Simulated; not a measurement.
**Zone-centre phonon calculation of ZrC (Fm-3m, 2 atoms in the cell) at several settings**

```yaml
crystal:
  lattice:
    - [0.00000, 2.35643, 2.35643]
    - [2.35643, 0.00000, 2.35643]
    - [2.35643, 2.35643, 0.00000]
  atoms:
    - { symbol: Zr, position: [0.00000, 0.00000, 0.00000] }
    - { symbol: C, position: [0.50000, 0.50000, 0.50000] }
```

Base: PBE. Its settings: kpoints.mp_grid.grid = 8 8 8; hamiltonian.xc = pbe; hamiltonian.pseudopotentials = {kind: paw} (the program's default PAW files); scf.occupations.method = cold; scf.occupations.width = 0.1 eV. Starting volume 13.08 Å³ per atom.

Each line gives the change from the base single point and the result:

- kpoints.mp_grid.grid: 8 8 8 → 5 5 5; phonons.method: default → dfpt: zone-centre frequencies (cm⁻¹; negative means imaginary) 0, 0, 0, 291, 291, 291.
- scf.convergence.dr2_threshold: default (1e-07 eV) → 0.0001 eV; phonons.method: default → dfpt: zone-centre frequencies (cm⁻¹; negative means imaginary) 0, 0, 0, 437, 437, 437.
- phonons.method: default → dfpt (scf.convergence.dr2_threshold is then 1e-11 eV by default): zone-centre frequencies (cm⁻¹; negative means imaginary) 0, 0, 0, 437, 437, 437.

The starting cell comes from a database of computed structures (which also holds hypothetical and non-ambient phases and stackings), without a prior relaxation at this level.

The frequencies belong to this unrelaxed cell. ZrC is a metal, so its optical modes have no LO-TO splitting, and they depend strongly on the k-mesh: the drop to 291 cm⁻¹ is an artefact of the coarse 5 5 5 mesh. No mesh denser than 8 8 8 was run, so 437 cm⁻¹ is not shown to be converged either.

Keys are those of the program.
